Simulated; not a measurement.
## Effort and miss along a sweep of basis.ecutwfc: Ge₃N₄ (P6_3/m, 14 atoms in the cell)

Cell: a = 7.8902 Å, b = 7.8902 Å, c = 3.0148 Å, α = 90.00°, β = 90.00°, γ = 120.00°.

Method: PBE (plane waves, PAW).

Base settings: basis.ecutwfc = 420 eV; kpoints.mp_grid.grid = 4 4 7; hamiltonian.xc = pbe; hamiltonian.pseudopotentials = {kind: paw} (the program's default PAW files); scf.occupations.method = fermi_dirac; scf.occupations.width = 0.05 eV.

Misses are taken against the tightest run, 840 eV, which need not be fully converged itself. The energy is the free energy per atom.

The count of work is k-points × plane waves × bands × iterations; it is no time, and leaves out set-up, grids and terms that scale otherwise. 

The program's pressure holds its estimate of the finite-basis (Pulay) stress, which hides part of the cutoff error; the uncorrected pressure shows it.

The starting cell was generated: these elements placed on a structure prototype, without a prior relaxation; it need not be a known phase or ordering of this composition. Its lattice was rescaled by a random factor within 2.5 % of one. In the base run, with a pressure of about 21 GPa the cell is away from its equilibrium volume at this level. The program's pressure includes its estimate of the finite-basis (Pulay) stress.

```tsv
basis.ecutwfc	energy less reference (meV/atom)	pressure less reference (GPa)	largest difference in the force on any atom (eV/Å)	uncorrected pressure less reference (GPa)	count of work / reference
170 eV	14046.90	-4.21	0.204	-655.10	0.10
210 eV	4197.85	3.73	0.155	-246.00	0.12
250 eV	1197.19	5.57	0.068	-84.52	0.18
295 eV	260.79	2.52	0.037	-22.01	0.21
335 eV	64.53	0.46	0.006	-6.29	0.26
380 eV	14.50	0.05	0.002	-1.54	0.27
420 eV	4.38	0.04	0.001	-0.39	0.35
485 eV	1.31	0.05	0.000	0.03	0.44
545 eV	0.99	0.05	0.000	0.06	0.53
630 eV	0.72	0.04	0.000	0.05	0.66
735 eV	0.41	0.02	0.000	0.03	0.82
840 eV	0.00	0.00	0.000	0.00	1.0
```

Coarsest setting among those run that, with all tighter ones, holds the energy within 20 meV/atom of the reference: 380 eV, off by 14 meV/atom; it needs 0.27 of the reference's count of work.

Coarsest setting among those run that, with all tighter ones, holds the energy within 10 meV/atom of the reference: 420 eV, off by 4.4 meV/atom; it needs 0.35 of the reference's count of work.

Smallest miss in the energy for at most 0.3 times the reference's count of work: 380 eV, with a miss of 14 meV/atom at a count of 0.27.

The step from 295 eV to 630 eV: it takes the miss in the energy from 260 to 0.72 meV/atom, for 3.1 times the count of work.

Keys are those of the program.
